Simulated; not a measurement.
Cell of (MgS)7/(CdS)7 zinc blende (110) superlattice on CdS (MgS and CdS held in this type, which need not be the stable form), relaxed at this level with a, b, angles of the cell held:

```xyz
28
Lattice="4.1902 0.0000 0.0000 0.0000 5.9253 0.0000 0.0000 0.0000 28.3180" Properties=species:S:1:pos:R:3 pbc="T T T"
Mg     0.0000     0.0169    -0.0063
S      2.0951     1.4030     0.0232
Mg     2.0951     2.9729     1.9456
S      0.0000     4.3840     1.9364
Mg     0.0000     0.0041     3.8947
S      2.0951     1.4241     3.8979
Mg     2.0951     2.9670     5.8523
S      0.0000     4.3875     5.8523
Mg     0.0000     0.0041     7.8100
S      2.0951     1.4241     7.8068
Mg     2.0951     2.9729     9.7590
S      0.0000     4.3840     9.7683
Mg     0.0000     0.0169    11.7109
S      2.0951     1.4030    11.6814
Cd     2.0951     2.9791    13.7203
S      0.0000     4.4823    13.7037
Cd     0.0000     0.0201    15.8116
S      2.0951     1.5085    15.8235
Cd     2.0951     2.9923    17.9153
S      0.0000     4.4740    17.9139
Cd     0.0000     0.0280    20.0113
S      2.0951     1.5107    20.0113
Cd     2.0951     2.9923    22.1073
S      0.0000     4.4740    22.1088
Cd     0.0000     0.0201    24.2110
S      2.0951     1.5085    24.1991
Cd     2.0951     2.9791    26.3024
S      0.0000     4.4823    26.3189
```

Calculation: PBE (plane waves to 420 eV, PAW). No spin–orbit coupling. Its k-point mesh 6×4×1, Fermi–Dirac width 0.01 eV.

Q: Give the plane-averaged electrostatic potential energy of an electron along the normal (the smooth PAW potential), about its mean over the cell.

A: 
```
z (Å) | V (eV)
    0.000 |  -3.43
    0.295 | ###### -2.15
    0.590 | ################### 0.78
    0.885 | ########################### 2.76
    1.327 | #################### 1.10
    1.622 | ####### -1.93
    1.917 |  -3.45
    2.212 | ##### -2.35
    2.507 | ################## 0.64
    2.802 | ########################### 2.80
    3.097 | ########################## 2.54
    3.540 | ######## -1.60
    3.835 |  -3.42
    4.130 | #### -2.62
    4.425 | ################ 0.23
    4.720 | ########################### 2.66
    5.015 | ########################### 2.72
    5.310 | ################# 0.39
    5.752 | # -3.30
    6.047 | ### -2.87
    6.342 | ############## -0.18
    6.637 | ########################## 2.48
    6.932 | ############################ 2.85
    7.227 | ################### 0.80
    7.669 | # -3.16
    7.964 | ## -3.09
    8.259 | ############ -0.62
    8.554 | ######################### 2.23
    8.849 | ############################ 2.92
    9.144 | #################### 1.18
    9.439 | ####### -1.90
    9.882 | # -3.23
   10.177 | ########### -1.01
   10.472 | ######################## 1.92
   10.767 | ############################ 2.86
   11.062 | ##################### 1.29
   11.357 | ######## -1.69
   11.652 |  -3.39
   12.094 | ########## -1.15
   12.389 | ######################## 1.99
   12.684 | ############################# 3.12
   12.979 | ####################### 1.69
   13.274 | ########### -0.89
   13.569 | ##### -2.32
   13.864 | ##### -2.29
   14.306 | ################## 0.59
   14.601 | ############################ 2.96
   14.896 | ############################# 3.12
   15.191 | ################### 0.91
   15.486 | ######### -1.51
   15.781 | #### -2.43
   16.076 | ####### -1.88
   16.519 | ###################### 1.59
   16.814 | ############################## 3.36
   17.109 | ########################## 2.47
   17.404 | ############## -0.17
   17.699 | ###### -2.04
   17.994 | ##### -2.38
   18.289 | ########## -1.23
   18.731 | ########################## 2.54
   19.026 | ############################## 3.32
   19.321 | ###################### 1.50
   19.616 | ########## -1.09
   19.911 | ##### -2.35
   20.206 | ###### -2.12
   20.501 | ############## -0.36
   20.944 | ############################# 3.16
   21.238 | ############################ 2.87
   21.533 | ################# 0.41
   21.828 | ####### -1.77
   22.123 | #### -2.43
   22.418 | ######## -1.61
   22.861 | ######################## 2.05
   23.156 | ############################## 3.40
   23.451 | ######################## 2.05
   23.746 | ############ -0.62
   24.041 | ##### -2.21
   24.336 | ##### -2.30
   24.631 | ########### -0.87
   25.073 | ############################ 2.86
   25.368 | ############################# 3.19
   25.663 | #################### 1.10
   25.958 | ######### -1.41
   26.253 | #### -2.46
   26.548 | ###### -2.03
   26.843 | ############### -0.11
   27.286 | ############################ 3.04
   27.581 | ########################## 2.39
   27.876 | ############# -0.57
   28.170 | ## -3.08
```
